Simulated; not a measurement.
Base system: MoSi₂ (space group I4/mmm, No. 139; a = 3.2022 Å, c = 7.8195 Å). Axes: x, y, z lie along a, b, c of the conventional cell.

The values are results of r2SCAN, no spin-orbit coupling, earlier PAW set, not measurements.

Before the change:

| Item | Value |
|---|---|
| Pressure | 0.0 GPa |
| Shortest interatomic distance | 2.576 Å |

Now apply this change: the cell is compressed by 1.34 % along y with no lateral relaxation, atoms relaxed at fixed cell.

**Question.** What happens to the pressure and shortest interatomic distance?

**Answer.** The pressure (mean of the normal stresses, compression positive) goes from zero to 2.9 GPa; the shortest interatomic distance increases by 0.003 Å to 2.579 Å.

Both cells have no gap and were solved on a Γ-centred 14×14×14 k-mesh. The changed cell carries an imposed strain. Whether these cells are dynamically stable was not tested. All final runs are without spin polarisation.
